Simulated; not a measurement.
Start from BeS in the zinc blende structure (space group F-43m, No. 216).

```
BeS
1.0
    0.00000     2.43799     2.43799
    2.43799     0.00000     2.43799
    2.43799     2.43799     0.00000
S Be
1 1
Cartesian
  3.65699   3.65699   3.65699
  0.00000   0.00000   0.00000
```

Cartesian axes are those of the cell as printed.

All numbers come from Kohn–Sham DFT with the PBE functional, run with PAW and 420 eV plane waves, no spin-orbit coupling.

For the base:

The band gap comes out as 3.15 eV.

Modification: tensor shear ε_xy = −0.57 % (engineering shear γ = -0.0114); the atoms relax in the strained cell.

What happens to the band gap?

The band gap drops by 0.05 eV, from 3.15 eV to 3.10 eV.

No phonon test of stability was made.
